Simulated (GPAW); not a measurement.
Troubleshooting GPAW: a failed run on SiO₂ (P3_221, 9 atoms in the cell). The aim is a self-consistent single point with DFT PBE, plane waves, GPAW PAW datasets PBE (gpaw-data 1.0.1).

Cell that was meant: a = 5.0100 Å, b = 5.0100 Å, c = 5.5348 Å, α = 90.00°, β = 90.00°, γ = 120.00°.

Part of the input:

```python
              pbc=True)

calc = GPAW(mode=PW(950),
            xc='revPBE96',
            kpts={'size': (4, 4, 3), 'gamma': True},
            occupations={'name': 'methfessel-paxton', 'width': 0.01, 'order': 0},
            nbands=-4,
```

Log, with long lists cut:

```
Input parameters:
  convergence: {bands: -2,
                density: 1e-05}
  kpts: {gamma: True,
         size: (4, 4, 3)}
  maxiter: 150
  mode: {ecut: 950.0,
         name: pw}
  nbands: -4
  occupations: {name: methfessel-paxton,
                order: 0,
                width: 0.01}
  symmetry: {symmorphic: False,
             tolerance: 0.0005}
  xc: revPBE96

Traceback (most recent call last):
   [... frames left out ...]
ValueError: not enough values to unpack (expected 2, got 1)

During handling of the above exception, another exception occurred:

Traceback (most recent call last):
   [... frames left out ...]
NameError: Unknown functional: revPBE96.
```

Task: Read the log: what does the program object to, and what is the fix?

Result: The fault is the value of `xc`: the program knows the key, but no functional called revPBE96. To fix it, give the intended functional by the program's own name for it, here PBE. The program stopped before any SCF iteration.

An input that runs soundly differs in these lines (not the only fix; some lines may just follow from the change or write a value another way):
```diff
-            xc='revPBE96',
+            xc='PBE',
```

With that input, the run converged in 37 iterations: free energy E − TS (from the program's reference atoms) -71.7221 eV; top of the valence band (on the code's own zero) 0.90 eV; gap on the k-point mesh 5.56 eV; largest force (vector length) 0.107 eV/Å (DFT PBE, plane waves, GPAW PAW datasets PBE (gpaw-data 1.0.1)).

On the sound input: the starting cell comes from a database of computed structures (which also holds hypothetical and non-ambient phases and stackings), without a prior relaxation at this level. Its lattice was rescaled by a random factor within 2.5 % of one.
